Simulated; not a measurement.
Worked example: self-consistent single point of KNbO3 (P4mm, 5 atoms in the cell) in the unnamed code

Computed with LDA (PW92), default PAW files made with PBE (plane waves; the unnamed code).

Input as run:

Unnamed-code input:
```yaml
crystal:
  lattice:
    - [3.979662, 0.000000, 0.000000]
    - [0.000000, 3.979662, 0.000000]
    - [0.000000, 0.000000, 4.076175]
  atoms:
    - { symbol: K, position: [0.500000, 0.500000, 0.499950] }
    - { symbol: Nb, position: [0.000000, 0.000000, 0.014920] }
    - { symbol: O, position: [0.500000, 0.000000, 0.974140] }
    - { symbol: O, position: [0.000000, 0.500000, 0.974140] }
    - { symbol: O, position: [0.000000, 0.000000, 0.471650] }
basis:
  ecutwfc: 420.0
kpoints:
  mp_grid:
    grid: [4, 4, 4]
hamiltonian:
  xc: lda
  pseudopotentials:
    kind: paw
scf:
  occupations:
    method: fixed
output:
  forces: true
  eigenvalues: true
  stress: true
```

Output, abridged:

```
WARN dft: RAYON_NUM_THREADS=1 ignored (pool sized by the plan → 1); use --threads N
Pseudopotentials: kind: paw
Pseudopotential: K, paw, valence charge 9
Pseudopotential: Nb, paw, valence charge 13
Pseudopotential: O, paw, valence charge 6
Crystal: 5 atoms, lattice volume = 64.557 Å³
Basis set: ecut = 420 eV, 1261 PW (Γ)
Bands: 25, of which v1, the nominal top of the filled ones, is band 20 counted from 1 (19 counted from 0)
Symmetry: 8 space group operations
Space group: P4mm (ITA 99), of the structure as read, at distance tolerance 4.0e-5 Å
k-points: 18 of 64 (time reversal used)
PAW frozen core: K, regenerated for the run's functional, and the local potential with it
PAW frozen core: Nb, regenerated for the run's functional, and the local potential with it
PAW frozen core: O, regenerated for the run's functional, and the local potential with it
Initial density: superposition of atomic densities (neutral atoms: chi_scale 0, normalization atom), corrected by the library's trained network
Initial wavefunctions: pseudopotential atomic-orbital guess
Eigensolver: davidson
Functional: x = slater, c = lda
SCF iter   1: F=—  HF=-7610.290201 eV  |F-HF|=—  |Δ(HF+E_count)|=         —  Δρ=1.85e-2  dr2=2.01e-1  ethr=1.77e-3  ⟨swp⟩=4.7  Hψ=1893  notcnv=0  defer=45
all-band conjugate gradients solve this SCF's bands
preconditioner: auto → Resta (q_TF=auto, 2.519 Å⁻¹)
SCF iter   2: F=—  HF=-7610.251814 eV  |F-HF|=—  |Δ(HF+E_count)|=   3.84e-2  Δρ=7.53e-3  dr2=2.81e-2  ethr=5.03e-4  ⟨swp⟩=2.0  Hψ=804  notcnv=0  defer=45
SCF iter   3: F=—  HF=-7610.246088 eV  |F-HF|=—  |Δ(HF+E_count)|=   5.73e-3  Δρ=2.91e-3  dr2=3.88e-3  ethr=7.02e-5  ⟨swp⟩=2.0  Hψ=654  notcnv=0  defer=50
SCF iter   4: F=—  HF=-7610.244930 eV  |F-HF|=—  |Δ(HF+E_count)|=   1.16e-3  Δρ=5.35e-4  dr2=1.69e-4  ethr=9.69e-6  ⟨swp⟩=2.3  Hψ=708  notcnv=0  defer=51
SCF iter   5: F=—  HF=-7610.244923 eV  |F-HF|=—  |Δ(HF+E_count)|=   6.48e-6  Δρ=3.90e-4  dr2=8.14e-5  ethr=4.22e-7  ⟨swp⟩=2.0  Hψ=701  notcnv=0  defer=25
SCF iter   6: F=—  HF=-7610.244911 eV  |F-HF|=—  |Δ(HF+E_count)|=   1.24e-5  Δρ=5.72e-5  dr2=2.50e-6  ethr=2.04e-7  ⟨swp⟩=2.0  Hψ=635  notcnv=0  defer=18
SCF iter   7: F=—  HF=-7610.244911 eV  |F-HF|=—  |Δ(HF+E_count)|=   1.35e-7  Δρ=1.85e-5  dr2=2.61e-7  ethr=6.26e-9  ⟨swp⟩=2.7  Hψ=705  notcnv=0  defer=18
SCF iter   8: F=-7610.244911 eV  HF=-7610.244911 eV  |F-HF|=1.35e-9  |Δ(HF+E_count)|=   2.97e-9  Δρ=3.48e-6  dr2=7.86e-9  ethr=2.50e-10  ⟨swp⟩=9.9  Hψ=2109  notcnv=0
SCF 1 converged in 8 iterations: F = -7610.244911 eV  dr2 = 7.86e-9
SCF converged after 8 iterations
Free energy (F): -7610.244911 eV
Harris-Foulkes:  -7610.244911 eV  (|F-HF|=1.35e-9)
Internal energy: -7610.244911 eV  (E = F + TS)
E sigma→0 (E₀):  -7610.244911 eV
Fermi energy:    7.998171 eV
--- Per-component energies (eV) ---
  E_band       = -235.710194
  E_kinetic    = 1170.324303
  E_local      = -2401.080628  (includes V_loc(G=0)·N_el)
  E_nonlocal   = 283.517307
  E_hartree    = 808.708123
  E_xc         = -525.569910
  E_vxc        = -656.667612  (∫ρ·V_xc dr)
  E_paw        = -4147.072342  (= ΣΔE_a)
  E_vpaw       = -249.227514  (= ΣTr[D̂ρ^β])
  E_aug_tail   = 0.007429  (compensation charges beyond the density's cutoff)
  E_ewald      = -2800.053151
  E_core_change = 0.973959  (= ΣΔE_core)
  E_smearing   = -0.000000  (= −TS)
  E_closure    = 0.000000  (closes the sum)
  Σ components = -7610.244911   (vs F -7610.244911, Δ=0.00e0)
--- Forces (eV/Å), atoms counted from 1 ---
  atom   1  K      0.00000000     0.00000000     0.03284338
  atom   2  Nb     0.00000000     0.00000000     0.12075617
  atom   3  O      0.00000000     0.00000000     0.00534927
  atom   4  O     -0.00000000     0.00000000     0.00534927
  atom   5  O      0.00000000     0.00000000    -0.16430387
  max |Σ_I F_I| component: 5.77e-6 eV/Å
--- Stress (GPa, compression-positive) ---
       -6.269737       0.000000      -0.000000
        0.000000      -6.269737       0.000000
       -0.000000       0.000000      -5.688820
  P = ⅓ Tr σ = -6.0761 GPa (-60.761 kbar)
  The stress holds the Pulay correction. Without it, at fixed plane waves, as pw.x and ABINIT print it: P = -6.8084 GPa
--- Band table (eV; the first three rows and the last of 18) ---
  k-point 0: bands = ["-46.6393", "-22.8953", "-22.7987", "-22.7987", "-19.0190", "-8.9254", "-8.4617", "-8.4112", "-2.7818", "-2.7662", "-2.7662", "5.6627", "5.6959", "5.6959", "6.4265", "6.4265", "6.7731", "6.9535", "7.1221", "7.1221", "9.5217", [...]
  k-point 1: bands = ["-46.6385", "-22.9497", "-22.7967", "-22.7967", "-19.0056", "-8.8870", "-8.4513", "-8.0689", "-2.7514", "-2.7514", "-2.6983", "4.2621", "5.3926", "5.3926", "6.0951", "6.0951", "6.2587", "6.5532", "7.1561", "7.1561", "9.5751", [...]
  k-point 2: bands = ["-46.6378", "-23.0029", "-22.7947", "-22.7947", "-18.9924", "-8.9138", "-8.4409", "-7.6028", "-2.7366", "-2.7366", "-2.6126", "2.9185", "5.0804", "5.0804", "5.8760", "5.9327", "5.9327", "6.3511", "7.1503", "7.1503", "9.6302", [...]
  k-point 17: bands = ["-46.6334", "-22.9878", "-22.9271", "-22.9271", "-18.9622", "-7.5833", "-7.4698", "-7.4698", "-3.0409", "-3.0409", "-3.0147", "2.6634", "2.8267", "3.4425", "3.9889", "4.0891", "4.0891", "7.8059", "7.8059", "7.9982", "13.2438", [...]
```

The run converged in 8 iterations.

The starting cell comes from a database of computed structures (which also holds hypothetical and non-ambient phases and stackings), without a prior relaxation at this level. Its lattice was rescaled by a random factor within 2.5 % of one. With a pressure of about -6 GPa the cell is away from its equilibrium volume at this level. The unnamed code's pressure includes its estimate of the finite-basis (Pulay) stress. Without the estimate this run gives -6.81 GPa.
